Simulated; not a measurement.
Input for PbTiO3/NaNbO3 cubic perovskite (001) superlattice Na3Nb4Pb5Ti4O24 on PbTiO3, with like interfaces (PbTiO3 and NaNbO3 held in this type, which need not be the stable form; untilted and non-polar, as the cell's symmetry holds it, where a distortion can lie lower):

Input:
```yaml
crystal:
  lattice:
    - [3.966525508, 0.0, 0.0]
    - [0.0, 3.966525508, 0.0]
    - [0.0, 0.0, 31.969995766]
  atoms:
    - { symbol: Pb, position: [0.0, 0.0, 0.0] }
    - { symbol: O, position: [0.5, 0.5, 0.0] }
    - { symbol: Ti, position: [0.5, 0.5, 0.0620351] }
    - { symbol: O, position: [0.5, 0.0, 0.0620351] }
    - { symbol: O, position: [0.0, 0.5, 0.0620351] }
    - { symbol: Pb, position: [0.0, 0.0, 0.1240703] }
    - { symbol: O, position: [0.5, 0.5, 0.1240703] }
    - { symbol: Ti, position: [0.5, 0.5, 0.1861054] }
    - { symbol: O, position: [0.5, 0.0, 0.1861054] }
    - { symbol: O, position: [0.0, 0.5, 0.1861054] }
    - { symbol: Pb, position: [0.0, 0.0, 0.2481405] }
    - { symbol: O, position: [0.5, 0.5, 0.2481405] }
    - { symbol: Ti, position: [0.5, 0.5, 0.3101756] }
    - { symbol: O, position: [0.5, 0.0, 0.3101756] }
    - { symbol: O, position: [0.0, 0.5, 0.3101756] }
    - { symbol: Pb, position: [0.0, 0.0, 0.3722108] }
    - { symbol: O, position: [0.5, 0.5, 0.3722108] }
    - { symbol: Ti, position: [0.5, 0.5, 0.4342459] }
    - { symbol: O, position: [0.5, 0.0, 0.4342459] }
    - { symbol: O, position: [0.0, 0.5, 0.4342459] }
    - { symbol: Pb, position: [0.0, 0.0, 0.496281] }
    - { symbol: O, position: [0.5, 0.5, 0.496281] }
    - { symbol: Nb, position: [0.5, 0.5, 0.5588474] }
    - { symbol: O, position: [0.5, 0.0, 0.5588474] }
    - { symbol: O, position: [0.0, 0.5, 0.5588474] }
    - { symbol: Na, position: [0.0, 0.0, 0.6219451] }
    - { symbol: O, position: [0.5, 0.5, 0.6219451] }
    - { symbol: Nb, position: [0.5, 0.5, 0.6850428] }
    - { symbol: O, position: [0.5, 0.0, 0.6850428] }
    - { symbol: O, position: [0.0, 0.5, 0.6850428] }
    - { symbol: Na, position: [0.0, 0.0, 0.7481405] }
    - { symbol: O, position: [0.5, 0.5, 0.7481405] }
    - { symbol: Nb, position: [0.5, 0.5, 0.8112382] }
    - { symbol: O, position: [0.5, 0.0, 0.8112382] }
    - { symbol: O, position: [0.0, 0.5, 0.8112382] }
    - { symbol: Na, position: [0.0, 0.0, 0.8743359] }
    - { symbol: O, position: [0.5, 0.5, 0.8743359] }
    - { symbol: Nb, position: [0.5, 0.5, 0.9374336] }
    - { symbol: O, position: [0.5, 0.0, 0.9374336] }
    - { symbol: O, position: [0.0, 0.5, 0.9374336] }
basis:
  ecutwfc: 420
  ecutrho_ratio: 4
  xc_grid: 2
kpoints:
  mp_grid: { grid: [9, 9, 1] }
hamiltonian:
  xc: pbe
  dispersion: none
  pseudopotentials: { kind: paw }
scf:
  n_extra_bands: 45
  occupations: { method: fermi_dirac, width: 0.05 }
output:
  forces: true
  stress: true
  eigenstates:
    kpoints:
      - [0, 0, 0]
      - [0, 0, 0.5]
      - [0.5, 0.5, 0]
      - [0.5, 0, 0]
      - [0, 0.5, 0]
    e_range: [-4.0, 6.0]
    localisation: true
relax:
  f_tol: 0.02
  max_steps: 60
  cell: { fix: [a, b, angles], stress_tol: 0.08 }
```

Calculation: PBE (plane waves to 420 eV, PAW). Spin–orbit coupling is left out; the runs are not spin-polarised. Its k-point mesh 9×9×1, Fermi–Dirac width 0.05 eV.

Task: Write the closing report of this run, without the band table and long remarks, to eight decimals at most.

Result: 
```
SCF converged after 8 iterations
Free energy (F): -105851.445757 eV
Harris-Foulkes:  -105851.445757 eV  (|F-HF|=7.28e-11)
Internal energy: -105851.395058 eV  (E = F + TS)
E sigma→0 (E₀):  -105851.420407 eV
Entropy (-TS):   -0.050699 eV (-1.267 meV/atom)
Fermi energy:    11.330389 eV
--- Per-component energies (eV) ---
  E_band       = -1948.163552
  E_kinetic    = 8662.470280
  E_local      = -24677.862543  (includes V_loc(G=0)·N_el)
  E_nonlocal   = 3713.480872
  E_hartree    = 9242.712112
  E_xc         = -4101.115357
  E_vxc        = -4432.570692  (∫ρ·V_xc dr)
  E_paw        = -73053.868758  (= ΣΔE_a)
  E_vpaw       = -3699.164769  (= ΣTr[D̂ρ^β])
  E_aug_tail   = 0.059122  (compensation charges beyond the density's cutoff)
  E_ewald      = -25637.270786
  E_smearing   = -0.050699  (= −TS)
  E_closure    = 0.000000  (closes the sum)
  Σ components = -105851.445757   (vs F -105851.445757, Δ=0.00e0)
--- Forces (eV/Å), atoms counted from 1 ---
  atom   1  Pb    0.00000000     0.00000000     0.00565565
  atom   2  O      0.00000000     0.00000000     0.00139587
  atom   3  Ti     0.00000000     0.00000000    -0.00034492
  atom   4  O      0.00000000     0.00000000    -0.00093158
  atom   5  O      0.00000000     0.00000000    -0.00093158
  atom   6  Pb     0.00000000     0.00000000     0.00274610
  atom   7  O      0.00000000     0.00000000     0.00123478
  atom   8  Ti     0.00000000     0.00000000    -0.00321270
  atom   9  O      0.00000000     0.00000000     0.00045439
  atom  10  O      0.00000000     0.00000000     0.00045439
  atom  11  Pb     0.00000000     0.00000000     0.00000000
  atom  12  O      0.00000000     0.00000000     0.00000000
  atom  13  Ti     0.00000000     0.00000000     0.00321270
  atom  14  O      0.00000000     0.00000000    -0.00045439
  atom  15  O      0.00000000     0.00000000    -0.00045439
  atom  16  Pb     0.00000000     0.00000000    -0.00274610
  atom  17  O      0.00000000     0.00000000    -0.00123478
  atom  18  Ti     0.00000000     0.00000000     0.00034492
  atom  19  O      0.00000000     0.00000000     0.00093158
  atom  20  O      0.00000000     0.00000000     0.00093158
  atom  21  Pb    0.00000000     0.00000000    -0.00565565
  atom  22  O      0.00000000     0.00000000    -0.00139587
  atom  23  Nb     0.00000000     0.00000000     0.00874669
  atom  24  O      0.00000000     0.00000000    -0.00045505
  atom  25  O      0.00000000     0.00000000    -0.00045505
  atom  26  Na     0.00000000     0.00000000     0.00096156
  atom  27  O      0.00000000     0.00000000    -0.00441840
  atom  28  Nb     0.00000000     0.00000000     0.00116365
  atom  29  O      0.00000000     0.00000000    -0.00109601
  atom  30  O      0.00000000     0.00000000    -0.00109601
  atom  31  Na     0.00000000     0.00000000     0.00000000
  atom  32  O      0.00000000     0.00000000     0.00000000
  atom  33  Nb     0.00000000     0.00000000    -0.00116365
  atom  34  O      0.00000000     0.00000000     0.00109601
  atom  35  O      0.00000000     0.00000000     0.00109601
  atom  36  Na     0.00000000     0.00000000    -0.00096156
  atom  37  O      0.00000000     0.00000000     0.00441840
  atom  38  Nb     0.00000000     0.00000000    -0.00874669
  atom  39  O      0.00000000     0.00000000     0.00045505
  atom  40  O      0.00000000     0.00000000     0.00045505
  max |Σ_I F_I| component: 1.80e-17 eV/Å
--- Stress (GPa, compression-positive) ---
        1.723786       0.000000       0.000000
        0.000000       1.723786       0.000000
        0.000000       0.000000       0.000229
  P = ⅓ Tr σ = 1.1493 GPa (11.493 kbar)
--- Relaxed structure (8 steps of the walk, 8 accepted, 1 SCFs on fresh bases) ---
  F+E_penalty+E_count = -105851.44575670 eV   max|allowed force component| = 8.747e-3 eV/Å   (the final SCF, on the basis selected at the relaxed cell)
  cell:  # Å, volume = 503.8576 Å³
    - [3.96652551, 0.0, 0.0]
    - [0.0, 3.96652551, 0.0]
    - [0.0, 0.0, 32.02486237]
  atoms:
    - { symbol: Pb, position: [0.0, 0.0, 0.00344755] }
    - { symbol: O, position: [0.5, 0.5, -0.00051243] }
    - { symbol: Ti, position: [0.5, 0.5, 0.06221101] }
    - { symbol: O, position: [0.5, 0.0, 0.06120997] }
    - { symbol: O, position: [0.0, 0.5, 0.06120997] }
    - { symbol: Pb, position: [0.0, 0.0, 0.12565284] }
    - { symbol: O, position: [0.5, 0.5, 0.12376366] }
    - { symbol: Ti, position: [0.5, 0.5, 0.18623794] }
    - { symbol: O, position: [0.5, 0.0, 0.18584237] }
    - { symbol: O, position: [0.0, 0.5, 0.18584237] }
    - { symbol: Pb, position: [0.0, 0.0, 0.24814051] }
    - { symbol: O, position: [0.5, 0.5, 0.24814051] }
    - { symbol: Ti, position: [0.5, 0.5, 0.31004307] }
    - { symbol: O, position: [0.5, 0.0, 0.31043864] }
    - { symbol: O, position: [0.0, 0.5, 0.31043864] }
    - { symbol: Pb, position: [0.0, 0.0, 0.37062817] }
    - { symbol: O, position: [0.5, 0.5, 0.37251735] }
    - { symbol: Ti, position: [0.5, 0.5, 0.43407000] }
    - { symbol: O, position: [0.5, 0.0, 0.43507104] }
    - { symbol: O, position: [0.0, 0.5, 0.43507104] }
    - { symbol: Pb, position: [0.0, 0.0, 0.49283346] }
    - { symbol: O, position: [0.5, 0.5, 0.49679344] }
    - { symbol: Nb, position: [0.5, 0.5, 0.56225583] }
    - { symbol: O, position: [0.5, 0.0, 0.55987053] }
    - { symbol: O, position: [0.0, 0.5, 0.55987053] }
    - { symbol: Na, position: [0.0, 0.0, 0.62692725] }
    - { symbol: O, position: [0.5, 0.5, 0.62253273] }
    - { symbol: Nb, position: [0.5, 0.5, 0.68636967] }
    - { symbol: O, position: [0.5, 0.0, 0.68526045] }
    - { symbol: O, position: [0.0, 0.5, 0.68526045] }
    - { symbol: Na, position: [0.0, 0.0, 0.74814050] }
    - { symbol: O, position: [0.5, 0.5, 0.74814050] }
    - { symbol: Nb, position: [0.5, 0.5, 0.80991134] }
    - { symbol: O, position: [0.5, 0.0, 0.81102056] }
    - { symbol: O, position: [0.0, 0.5, 0.81102056] }
    - { symbol: Na, position: [0.0, 0.0, 0.86935376] }
    - { symbol: O, position: [0.5, 0.5, 0.87374828] }
    - { symbol: Nb, position: [0.5, 0.5, 0.93402518] }
    - { symbol: O, position: [0.5, 0.0, 0.93641048] }
    - { symbol: O, position: [0.0, 0.5, 0.93641048] }
```

Cost: about 24 core-minutes (a rough figure).
